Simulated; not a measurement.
SnSe2, response to strain

Consider SnSe2 in the CdI2 type structure (space group P-3m1, No. 164; a = 3.826 Å, c = 6.231 Å; layered, stacked along the Cartesian z axis). Axes: x lies along a and z along c of the hexagonal cell.

Strains are applied to the cell and any free atomic positions relax; under biaxial strain the out-of-plane vector relaxes too; under stress the whole cell relaxes.

Calculations: plane-wave PAW DFT at the r2SCAN+rVV10 level (unnamed code 500 eV), no spin-orbit coupling.

Notes on the quantities. pressure: mean of the normal stresses, compression positive.

```csv
change,band gap,pressure,volume per atom,smallest direct gap,gap character
base,0.94 eV,0.00 GPa,26.33 Å³,1.49 eV,"indirect, K–Γ (71 % along) → k = (0, -1/2, 1/3) in the run's primitive reciprocal basis"
"biaxial strain −3.68 %, plane normal [001], relaxed out of plane",0.70 eV,3.80 GPa,25.15 Å³,1.41 eV,"indirect, k = (0, 0.100, 0.167) in the run's primitive reciprocal basis → L"
"biaxial strain +0.97 %, plane normal [001], relaxed out of plane",0.87 eV,-0.81 GPa,26.60 Å³,1.26 eV,"indirect, K–Γ (79 % along) → L–M (33 % along)"
"biaxial strain +2.44 %, plane normal [001], relaxed out of plane",0.71 eV,-1.88 GPa,26.95 Å³,0.86 eV,"indirect, K–Γ (86 % along) → k = (0, 0.400, -1/3) in the run's primitive reciprocal basis"
"biaxial strain +3.65 %, plane normal [001], relaxed out of plane",0.53 eV,-2.65 GPa,27.18 Å³,0.54 eV,"indirect, K–Γ (86 % along) → Γ"
isotropic strain −5.42 %,0.61 eV,10.17 GPa,22.27 Å³,1.55 eV,"indirect, k = (0, 0.100, -0.167) in the run's primitive reciprocal basis → k = (0, 0.400, 1/3) in the run's primitive reciprocal basis"
isotropic strain −1.14 %,0.91 eV,1.50 GPa,25.44 Å³,1.52 eV,–
uniaxial strain ε_yy = +1.69 %,0.87 eV,-0.83 GPa,26.77 Å³,1.34 eV,"indirect, k = (0.100, 0.100, 0) in the run's primitive reciprocal basis → k = (-1/2, 0, 1/3) in the run's primitive reciprocal basis"
uniaxial strain ε_yy = +3.63 %,0.81 eV,-1.66 GPa,27.28 Å³,1.15 eV,"indirect, k = (0.100, 0.100, 0) in the run's primitive reciprocal basis → k = (-1/2, 0, 1/3) in the run's primitive reciprocal basis"
"uniaxial stress, 8 GPa tension along x",zero,–,27.23 Å³,–,–
```

The mesh was chosen for an insulator and is coarse for the gapless case. Beyond what the load breaks, stability against distortions was not tested. All final runs are without spin polarisation. Under uniaxial stress, 8 GPa tension along x the cell stretched far along x (from 3.826 to 4.415 Å) and its symmetry fell to C2/m; the layers keep six-coordinate Sn, but this is far beyond a small strain. A zero or small gap of SnSe2 under uniaxial stress, 8 GPa tension along x can be the functional's error rather than a property of the material. Labels are those of the standard path for the cell's own space group.
